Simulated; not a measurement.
Start of a relaxation of rutile SnO2 (1 0 0) on zinc-blende CdTe (1 1 0) (film strained to the substrate, started from cuts of the bulks and a machine-learned relaxation; slabs Cd6Te6 and Sn10O24, which can lie off the formulas), prepared with a machine-learned potential:

```yaml
crystal:
  lattice:
    - [4.68105, 0.00000, 0.01735]
    - [0.00000, 6.62000, -0.00819]
    - [-0.67473, 0.51629, 27.77192]
  atoms:
    - { symbol: Cd, position: [0.76435, 0.96965, 0.11752] }
    - { symbol: Cd, position: [0.16894, 0.59107, 0.02435] }
    - { symbol: Cd, position: [0.79217, 0.96033, 0.28829] }
    - { symbol: Cd, position: [0.28179, 0.46144, 0.20480] }
    - { symbol: Cd, position: [0.66489, 0.13029, 0.47647] }
    - { symbol: Cd, position: [0.26971, 0.43117, 0.36951] }
    - { symbol: Te, position: [0.76944, 0.09614, 0.00346] }
    - { symbol: Te, position: [0.26370, 0.71911, 0.11678] }
    - { symbol: Te, position: [0.78109, 0.20993, 0.20204] }
    - { symbol: Te, position: [0.29038, 0.70699, 0.28849] }
    - { symbol: Te, position: [0.77015, 0.17955, 0.37880] }
    - { symbol: Te, position: [0.26761, 0.63460, 0.46377] }
    - { symbol: Sn, position: [0.70998, 0.11503, 0.65285] }
    - { symbol: Sn, position: [0.70522, 0.61439, 0.65262] }
    - { symbol: Sn, position: [0.19685, 0.37053, 0.56478] }
    - { symbol: Sn, position: [0.19671, 0.87561, 0.56503] }
    - { symbol: O, position: [0.00910, 0.12590, 0.53083] }
    - { symbol: O, position: [0.01135, 0.62697, 0.52664] }
    - { symbol: O, position: [0.45349, 0.40830, 0.50299] }
    - { symbol: O, position: [0.45815, 0.85041, 0.50414] }
    - { symbol: O, position: [0.90394, 0.36869, 0.61920] }
    - { symbol: O, position: [0.90315, 0.86646, 0.61933] }
    - { symbol: O, position: [0.42306, 0.12065, 0.59454] }
    - { symbol: O, position: [0.40345, 0.61950, 0.59625] }
    - { symbol: Sn, position: [0.73040, 0.10248, 0.82932] }
    - { symbol: Sn, position: [0.72843, 0.60285, 0.82797] }
    - { symbol: Sn, position: [0.21793, 0.35745, 0.74065] }
    - { symbol: Sn, position: [0.21776, 0.85823, 0.74057] }
    - { symbol: O, position: [0.01389, 0.11053, 0.70802] }
    - { symbol: O, position: [0.01162, 0.60989, 0.70800] }
    - { symbol: O, position: [0.50863, 0.36140, 0.68474] }
    - { symbol: O, position: [0.50815, 0.86314, 0.68471] }
    - { symbol: O, position: [0.92806, 0.35343, 0.79698] }
    - { symbol: O, position: [0.92809, 0.85572, 0.79692] }
    - { symbol: O, position: [0.42261, 0.10567, 0.77404] }
    - { symbol: O, position: [0.42081, 0.60563, 0.77348] }
    - { symbol: Sn, position: [0.24088, 0.35400, 0.91649] }
    - { symbol: Sn, position: [0.24020, 0.84262, 0.91674] }
    - { symbol: O, position: [0.03554, 0.09996, 0.88719] }
    - { symbol: O, position: [0.02184, 0.60024, 0.88503] }
    - { symbol: O, position: [0.53535, 0.35124, 0.86273] }
    - { symbol: O, position: [0.53517, 0.85005, 0.86286] }
    - { symbol: O, position: [0.96638, 0.33236, 0.97669] }
    - { symbol: O, position: [0.97042, 0.86141, 0.97796] }
    - { symbol: O, position: [0.46777, 0.09648, 0.95011] }
    - { symbol: O, position: [0.41126, 0.59589, 0.95461] }
```

These are PBE (plane waves to 420 eV, PAW) values and carry that method's errors. Spin–orbit coupling is left out; the runs are not spin-polarised. Its k-point mesh 5×4×1, Fermi–Dirac width 0.05 eV.

Held fixed: cell quantities a, b, gamma; free forces relaxed under 0.04 eV/Å.

Problem. What does it relax into, and how much energy is released?

Solution. The energy falls by 1.981 eV, and the end has space group P1.

```yaml
crystal:
  lattice:
    - [4.68072, 0.00019, 0.05820]
    - [0.00036, 6.61979, -0.05285]
    - [-0.42843, 0.32760, 26.72222]
  atoms:
    - { symbol: Cd, position: [0.10942, 0.04201, 0.10113] }
    - { symbol: Cd, position: [0.02726, 0.60022, 0.03606] }
    - { symbol: Cd, position: [0.04948, 0.96604, 0.28858] }
    - { symbol: Cd, position: [0.57020, 0.46253, 0.19596] }
    - { symbol: Cd, position: [0.65924, 0.11007, 0.46310] }
    - { symbol: Cd, position: [0.67229, 0.50886, 0.37535] }
    - { symbol: Te, position: [0.68999, 0.10029, 0.01696] }
    - { symbol: Te, position: [0.52568, 0.66536, 0.10001] }
    - { symbol: Te, position: [0.07045, 0.21385, 0.20072] }
    - { symbol: Te, position: [0.55678, 0.71481, 0.28314] }
    - { symbol: Te, position: [0.05739, 0.17460, 0.38277] }
    - { symbol: Te, position: [0.26716, 0.60905, 0.45205] }
    - { symbol: Sn, position: [0.65744, 0.10880, 0.65041] }
    - { symbol: Sn, position: [0.65527, 0.60931, 0.65108] }
    - { symbol: Sn, position: [0.14725, 0.36007, 0.55963] }
    - { symbol: Sn, position: [0.14919, 0.86109, 0.55931] }
    - { symbol: O, position: [0.94927, 0.11035, 0.52744] }
    - { symbol: O, position: [0.97071, 0.61176, 0.52362] }
    - { symbol: O, position: [0.40162, 0.37904, 0.49244] }
    - { symbol: O, position: [0.40652, 0.84308, 0.49048] }
    - { symbol: O, position: [0.86166, 0.36040, 0.61823] }
    - { symbol: O, position: [0.86226, 0.85869, 0.61810] }
    - { symbol: O, position: [0.37338, 0.10981, 0.59032] }
    - { symbol: O, position: [0.36502, 0.61039, 0.59287] }
    - { symbol: Sn, position: [0.65949, 0.10635, 0.83362] }
    - { symbol: Sn, position: [0.65988, 0.60619, 0.83231] }
    - { symbol: Sn, position: [0.15693, 0.35693, 0.74184] }
    - { symbol: Sn, position: [0.15682, 0.85842, 0.74190] }
    - { symbol: O, position: [0.95673, 0.10815, 0.70814] }
    - { symbol: O, position: [0.95478, 0.60823, 0.70872] }
    - { symbol: O, position: [0.45597, 0.35713, 0.68484] }
    - { symbol: O, position: [0.45628, 0.85993, 0.68496] }
    - { symbol: O, position: [0.85769, 0.35534, 0.79929] }
    - { symbol: O, position: [0.85799, 0.85828, 0.79940] }
    - { symbol: O, position: [0.35497, 0.10715, 0.77710] }
    - { symbol: O, position: [0.35527, 0.60709, 0.77635] }
    - { symbol: Sn, position: [0.16316, 0.35766, 0.92440] }
    - { symbol: Sn, position: [0.16272, 0.85164, 0.92424] }
    - { symbol: O, position: [0.96258, 0.10580, 0.89173] }
    - { symbol: O, position: [0.95555, 0.60499, 0.88977] }
    - { symbol: O, position: [0.46452, 0.35734, 0.86837] }
    - { symbol: O, position: [0.46417, 0.85398, 0.86828] }
    - { symbol: O, position: [0.86599, 0.33396, 0.98638] }
    - { symbol: O, position: [0.85660, 0.87065, 0.98423] }
    - { symbol: O, position: [0.37877, 0.10387, 0.95822] }
    - { symbol: O, position: [0.30806, 0.60387, 0.96538] }
```
